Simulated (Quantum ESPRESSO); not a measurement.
Output of a Quantum ESPRESSO run (abridged):

```
     Message from routine setup:
     using ibrav=0 with symmetry is DISCOURAGED, use correct ibrav instead
     G-vector sticks info
     --------------------
     sticks:   dense  smooth     PW     G-vecs:    dense   smooth      PW
     Sum        1153     933    277                48687    34861    5651

     bravais-lattice index     =            0
     lattice parameter (alat)  =       8.5189  a.u.
     unit-cell volume          =    1020.4594 (a.u.)^3
     number of atoms/cell      =            6
     number of atomic types    =            3
     number of electrons       =        48.00
     number of Kohn-Sham states=           29
     kinetic-energy cutoff     =      40.0000  Ry
     charge density cutoff     =     200.0000  Ry
     scf convergence threshold =      1.0E-10
     mixing beta               =       0.7000
     number of iterations used =            8  plain     mixing
     Exchange-correlation=  SLA  PZ   NOGX NOGC
                           (   1   1   0   0   0   0   0)

     crystal axes: (cart. coord. in units of alat)
               a(1) = (   1.000000   0.000000   0.000000 )
               a(2) = (   0.000000   1.000000   0.000000 )
               a(3) = (   0.000000   0.000000   1.650621 )

     reciprocal axes: (cart. coord. in units 2 pi/alat)
               b(1) = (  1.000000  0.000000  0.000000 )
               b(2) = (  0.000000  1.000000  0.000000 )
               b(3) = (  0.000000  0.000000  0.605833 )

     ./ba_lda_v1.uspp.F.UPF
     Pseudo is Ultrasoft + core correction, Zval = 10.0
     Using radial grid of  907 points,  7 beta functions with:
     Q(r) pseudized with  6 coefficients,  rinner =    1.700   1.700   1.700
                                                       1.700   1.700   1.700
                                                       1.700

     ./br_lda_v1.4.uspp.F.UPF
     Pseudo is Ultrasoft + core correction, Zval =  7.0
     Using radial grid of  879 points,  6 beta functions with:
     Q(r) pseudized with  8 coefficients,  rinner =    1.100   1.100   1.100
                                                       1.100   1.100

     ./f_lda_v1.4.uspp.F.UPF
     Pseudo is Ultrasoft, Zval =  7.0
     Using radial grid of  799 points,  4 beta functions with:
     Q(r) pseudized with  8 coefficients,  rinner =    0.950   0.950   0.950

     atomic species   valence    mass     pseudopotential
     Ba               10.00   137.32700     Ba( 1.00)
     Br                7.00    79.90400     Br( 1.00)
     F                 7.00    18.99840     F ( 1.00)

     16 Sym. Ops., with inversion, found ( 8 have fractional translation)

   Cartesian axes

     site n.     atom                  positions (alat units)
         1        Ba     tau(   1) = (   0.5000000   0.0000000   0.3154337  )
         2        Ba     tau(   2) = (   0.0000000   0.5000000   1.3351874  )
         3        Br     tau(   3) = (   0.5000000   0.0000000   1.0724085  )
         4        Br     tau(   4) = (   0.0000000   0.5000000   0.5782126  )
         5        F      tau(   5) = (   0.0000000   0.0000000   0.0000000  )
         6        F      tau(   6) = (   0.5000000   0.5000000   0.0000000  )

     number of k points=    30  Methfessel-Paxton smearing, width (Ry)=  0.0073
                       cart. coord. in units 2pi/alat
        k(    1) = (   0.0000000   0.0000000   0.0000000), wk =   0.0138889
        k(    2) = (   0.0000000   0.0000000   0.1514581), wk =   0.0277778
        k(    3) = (   0.0000000   0.0000000  -0.3029163), wk =   0.0138889
   [... 27 lines left out ...]

     Dense  grid:    48687 G-vectors     FFT dimensions: (  40,  40,  64)

     Smooth grid:    34861 G-vectors     FFT dimensions: (  36,  36,  60)

     Initial potential from superposition of free atoms

     starting charge      47.9745, renormalised to      48.0000

     negative rho (up, down):  1.972E-01 0.000E+00

     Self-consistent Calculation

     iteration #  1     ecut=    40.00 Ry     beta= 0.70
     Davidson diagonalization with overlap
     ethr =  1.00E-02,  avg # of iterations =  2.1

     Threshold (ethr) on eigenvalues was too large:
     Diagonalizing with lowered threshold

     Davidson diagonalization with overlap
     ethr =  9.90E-04,  avg # of iterations =  1.0

     negative rho (up, down):  1.883E-01 0.000E+00

     total energy              =    -331.76863921 Ry
     estimated scf accuracy    <       0.46534683 Ry

     iteration #  2     ecut=    40.00 Ry     beta= 0.70
     Davidson diagonalization with overlap
     ethr =  9.69E-04,  avg # of iterations =  3.7

     negative rho (up, down):  1.860E-01 0.000E+00

     total energy              =    -331.78734275 Ry
     estimated scf accuracy    <       0.99991373 Ry

     iteration #  3     ecut=    40.00 Ry     beta= 0.70
     Davidson diagonalization with overlap
     ethr =  9.69E-04,  avg # of iterations =  3.0

     negative rho (up, down):  1.839E-01 0.000E+00

     total energy              =    -331.99685090 Ry
     estimated scf accuracy    <       0.00695415 Ry

   [... 6 blocks of this kind left out ...]

     iteration # 10     ecut=    40.00 Ry     beta= 0.70
     Davidson diagonalization with overlap
     ethr =  4.50E-12,  avg # of iterations =  3.6

     negative rho (up, down):  1.836E-01 0.000E+00

     total energy              =    -331.99836590 Ry
     estimated scf accuracy    <          8.4E-10 Ry

     iteration # 11     ecut=    40.00 Ry     beta= 0.70
     Davidson diagonalization with overlap
     ethr =  1.75E-12,  avg # of iterations =  2.0

     negative rho (up, down):  1.836E-01 0.000E+00

     End of self-consistent calculation

          k = 0.0000 0.0000 0.0000 (  4373 PWs)   bands (ev):

   -20.4567 -20.2901 -16.0661 -16.0433  -8.2313  -7.8616  -5.6855  -5.6855
    -5.3941  -5.3915  -5.3915  -5.2595   1.4958   1.6251   1.7003   1.7003
     2.1940   2.1940   3.3637   3.8110   3.8110   4.5721   4.6270   4.6270
     9.2512   9.6450  10.5341  10.8534  10.9524

          k = 0.0000 0.0000 0.1515 (  4372 PWs)   bands (ev):

   -20.4552 -20.2916 -16.0660 -16.0433  -8.2506  -7.8501  -5.6797  -5.6797
    -5.3980  -5.3980  -5.3822  -5.2428   1.4633   1.6235   1.7072   1.7072
     2.1738   2.1738   3.4097   3.8586   3.8586   4.3174   4.5978   4.5978
     9.4310  10.0869  10.5354  10.9757  11.0178

   [... 28 blocks of this kind left out ...]

     the Fermi energy is     7.1135 ev

!    total energy              =    -331.99836590 Ry
     estimated scf accuracy    <          8.4E-13 Ry
     smearing contrib. (-TS)   =       0.00000000 Ry
     internal energy E=F+TS    =    -331.99836590 Ry

     The total energy is F=E-TS. E is the sum of the following terms:
     one-electron contribution =     -88.43659023 Ry
     hartree contribution      =      68.67433097 Ry
     xc contribution           =    -125.68644136 Ry
     ewald contribution        =    -186.54966528 Ry

     convergence has been achieved in  11 iterations

     negative rho (up, down):  1.836E-01 0.000E+00

     Forces acting on atoms (cartesian axes, Ry/au):

     atom    1 type  1   force =     0.00000000    0.00000000   -0.00494079
     atom    2 type  1   force =     0.00000000    0.00000000    0.00494079
     atom    3 type  2   force =     0.00000000    0.00000000    0.00119960
     atom    4 type  2   force =     0.00000000    0.00000000   -0.00119960
     atom    5 type  3   force =     0.00000000    0.00000000    0.00000000
     atom    6 type  3   force =     0.00000000    0.00000000    0.00000000

     Total force =     0.007190     Total SCF correction =     0.000000

     negative rho (up, down):  1.836E-01 0.000E+00
          total   stress  (Ry/bohr**3)                   (kbar)     P=      -31.02
  -0.00021509   0.00000000   0.00000000          -31.64        0.00        0.00
   0.00000000  -0.00021509   0.00000000            0.00      -31.64        0.00
   0.00000000   0.00000000  -0.00020236            0.00        0.00      -29.77

   JOB DONE.
```

Question: What input produced this log?

Answer: Other spellings and defaults could give the same log, and not every line can be read from it. The input that was run (DFT, LDA (PZ), plane waves, GBRV 1.5 ultrasoft (LDA) pseudopotentials):

```fortran
&control
  calculation = 'scf'
  prefix = 'babrf'
  outdir = './work'
  pseudo_dir = './'
  tprnfor = .true.
  tstress = .true.
/
&system
  ibrav = 0
  celldm(1) = 8.518885370
  nat = 6
  ntyp = 3
  ecutwfc = 40
  ecutrho = 200
  occupations = 'smearing'
  smearing = 'mp'
  degauss = 0.0073499
/
&electrons
  conv_thr = 1e-10
  mixing_beta = 0.7
/
ATOMIC_SPECIES
Ba   137.3270  ba_lda_v1.uspp.F.UPF
Br    79.9040  br_lda_v1.4.uspp.F.UPF
F     18.9984  f_lda_v1.4.uspp.F.UPF
ATOMIC_POSITIONS bohr
Ba    4.259442685    0.000000000    2.687143495
Ba    0.000000000    4.259442685   11.374308598
Br    4.259442685    0.000000000    9.135725425
Br    0.000000000    4.259442685    4.925726668
F     0.000000000    0.000000000    0.000000000
F     4.259442685    4.259442685    0.000000000
K_POINTS automatic
6 6 4  0 0 0
CELL_PARAMETERS alat
   1.000000000     0.000000000     0.000000000
   0.000000000     1.000000000     0.000000000
   0.000000000     0.000000000     1.650621118
```

The starting cell comes from a database of published, mostly measured structures (it also holds non-ambient and calculated ones), without a prior relaxation at this level. With a pressure of about -3 GPa the cell is away from its equilibrium volume at this level.
